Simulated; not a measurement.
**Defect calculation: O interstitial in tetragonal WSi2**

Computed with PBE, PAW (plane waves to 420 eV). Details: 54-site cell; 4×4×4 shifted k-points; start: void with 4Si nearest; no spin–orbit coupling; energies good to tenths of an eV; the relaxation kept the symmetry of the starting site; relaxed from one start, so a lower configuration may exist; flagged in the runs: a host that isn't quite at rest in this cell.

Neighbours after relaxation, in Å: of the O atom: Si 1.97, Si 1.97, Si 1.97, Si 1.97.

Formation energies E_f are those of the neutral cell. Chemical conditions: Si-rich (Δμ(O) = -4.17 eV, bounded by alpha cristobalite; only phases computed here count, gases as isolated molecules at 0 K); W-rich (Δμ(O) = -3.92 eV, bounded by alpha cristobalite; only phases computed here count, gases as isolated molecules at 0 K). Reference phases: O: O2 molecule in a box.

The name describes the start; the neighbours show where the atoms ended.

```
charge         moment (μB)  largest move off a lattice site (Å)  E_f, Si-rich (eV)  E_f, W-rich (eV)
------  ------------------  -----------------------------------  -----------------  ----------------
0       not spin-polarised                                 0.24               8.05              7.80
```

Flagged in the runs: a host that isn't quite at rest in this cell.
